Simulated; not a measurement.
N interstitial started as a split pair with Si in silicon (the name describes the start): one set of geometries, relaxed with PBE, evaluated (PAW, plane waves to 420 eV, 500 eV under r2SCAN) with PBE, r2SCAN.

Cell and caveats: 216-site cell; 2×2×2 shifted k-points; start: split with Si along <100>; charged states image-corrected; energies good to tenths of an eV; relaxed from one start, so a lower configuration may exist; flagged in the runs: a strain field that reaches the edge of the cell.

```json
[
 {"quantity": "host gap (eV)", "PBE": "0.61", "r2SCAN": "?"},
 {"quantity": "ε(+1/0) above the VBM (eV)", "PBE": "0.21", "r2SCAN": "?"},
 {"quantity": "neutral formation energy against N2 molecule in a box (eV)", "PBE": "1.32", "r2SCAN": "?"},
 {"quantity": "largest moment on one atom at charge 0 (μB)", "PBE": "0.06", "r2SCAN": "?"}
]
```

Problem. Given the lower rungs, what does r2SCAN give?

Solution. 
- host gap (eV), r2SCAN: 0.79
- ε(+1/0) above the VBM (eV), r2SCAN: 0.26
- neutral formation energy against N2 molecule in a box (eV), r2SCAN: 1.22
- largest moment on one atom at charge 0 (μB), r2SCAN: 0.07

The program is a first-principles code.
